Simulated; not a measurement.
## F interstitial in bcc Ta

Computed with PBE, PAW (plane waves to 420 eV). Cell and caveats: 54-site cell; 4×4×4 shifted k-points; start: octahedral site; no spin–orbit coupling; not converged in cell size; the relaxation kept the symmetry of the starting site.

Neighbours after relaxation, in Å: of the F atom: Ta 2.06, Ta 2.06, Ta 2.43, Ta 2.43, Ta 2.43, Ta 2.43.

Formation energies E_f are those of the neutral cell. Chemical conditions: host crystal and elements as references (Δμ(F) = 0.00 eV; F taken from its element, since no compound that bounds it was computed at this level; only phases computed here count, gases as isolated molecules at 0 K). Reference phases: F: F2 molecule in a box.

The name describes the start; the neighbours show where the atoms ended.

```
charge         moment (μB)  point group  largest move off a lattice site (Å)  E_f, host crystal and elements as references (eV)
------  ------------------  -----------  -----------------------------------  -------------------------------------------------
0       not spin-polarised          D4h                                 0.40                                              -1.25
```

Point groups are those of the whole cell at tolerances of 0.03 and 0.1 Å ("near" where only the looser one holds); none is given for unsettled states.

Only this octahedral start is shown, with its symmetry held, so another site, such as the tetrahedral one, may lie lower.
